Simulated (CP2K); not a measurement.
Worked example: self-consistent single point of SnTe (I4mm, 2 atoms in the cell) in CP2K.

Level of theory: CP2K 2026.2 with PBEsol, GPW, DZVP-MOLOPT-SR-GTH basis, GTH-PBE potentials (GTH_POTENTIALS).

```xyz
2
Lattice="4.4466 0.0000 0.0000 2.2233 3.8508 0.0000 2.2233 1.2836 3.6306" Properties=species:S:1:pos:R:3 pbc="T T T"
Sn     0.0354     0.0204    -0.0289
Te     4.4466     2.5672     1.8153
```

Reference input (self-consistent single point, DFT PBEsol, GPW, DZVP-MOLOPT-SR-GTH basis, GTH-PBE potentials (GTH_POTENTIALS)): CUTOFF = 400 Ry; REL_CUTOFF = 50 Ry; SMEAR/METHOD = FERMI_DIRAC; ELECTRONIC_TEMPERATURE = 116.05 K; KPOINTS/SCHEME = MONKHORST-PACK 3 3 3; XC_FUNCTIONAL = PBE:PBESOL; Sn/BASIS_SET = DZVP-MOLOPT-SR-GTH-q4; Sn/POTENTIAL = GTH-PBE-q4; Te/BASIS_SET = DZVP-MOLOPT-SR-GTH-q6; Te/POTENTIAL = GTH-PBE-q6; METHOD = GPW; EPS_DEFAULT = 1e-10. This run's input differs from it in these lines:

```diff
@@ -47,2 +47,6 @@
       &END XC_FUNCTIONAL
+      &XC_GRID
+        XC_SMOOTH_RHO NN10
+        XC_DERIV SPLINE2_SMOOTH
+      &END XC_GRID
     &END XC
```

The program printed (abridged):

```
 SCF WAVEFUNCTION OPTIMIZATION

  Step     Update method      Time    Convergence         Total energy    Change
     1 NoMix/Diag. 0.40E+00      -     1.93090727       -11.7180048381 -1.17E+01
     2 Broy./Diag. 0.40E+00      -     0.04353936       -11.6651982087  5.28E-02
     3 Broy./Diag. 0.40E+00      -     0.02141246       -11.6725940306 -7.40E-03
     4 Broy./Diag. 0.40E+00      -     0.00399100       -11.6563967868  1.62E-02
     5 Broy./Diag. 0.40E+00      -     0.00046060       -11.6509652635  5.43E-03
     6 Broy./Diag. 0.40E+00      -     0.00004940       -11.6509290729  3.62E-05
     7 Broy./Diag. 0.40E+00      -     0.00001166       -11.6508664570  6.26E-05
     8 Broy./Diag. 0.40E+00      -     0.00000387       -11.6508853409 -1.89E-05
     9 Broy./Diag. 0.40E+00      -     0.00000128       -11.6508949204 -9.58E-06
    10 Broy./Diag. 0.40E+00      -     0.00000007       -11.6508961774 -1.26E-06
  *** SCF run converged in    10 steps ***

  Overlap energy of the core charge distribution:               0.00000000002948
  Self energy of the core charge distribution:                -25.12194509279122
  Core Hamiltonian energy:                                      5.16577058131254
  Hartree energy:                                              11.11362571605131
  Exchange-correlation energy:                                 -2.80834738197690
  Electronic entropic energy:                                  -0.00000000000000
  Fermi energy:                                                 0.19277133177967

  Total energy:                                               -11.65089617737480
  Total energy (extrapolated to T->0):                        -11.65089617737480

                     Mulliken Population Analysis

   [... lines left out ...]

 STRESS| Analytical stress tensor [bar]
 STRESS|                        x                   y                   z
 STRESS|      x        2.19434343101E+04  -1.33676940046E+02  -8.20463479430E+02
 STRESS|      y       -1.33676940046E+02   2.20975862307E+04  -4.73574015421E+02
 STRESS|      z       -8.20463479430E+02  -4.73574015421E+02   2.24326999042E+04
 STRESS| 1/3 Trace                                             2.21579068150E+04
```

The run converged in 10 iterations. Against the reference run the free energy goes up by 34.7 meV/atom, the pressure goes from 2.38 to 2.22 GPa, the largest force stays at 0.016 eV/Å and the gap on the mesh moves little (1.554 to 1.549 eV). That is far above SnTe's true gap, which is narrow and lies at or near L, a point that the 3×3×3 mesh misses.

The starting cell has typed, rounded lattice constants, without a prior relaxation at this level. Its lattice was rescaled by up to half a per cent. One atom was moved a little off its rock-salt site on purpose, which lowers the symmetry to I4mm. Spin-orbit coupling is off. Values carry the incompleteness of an atom-centred basis. The potentials were made for another functional than the one used.
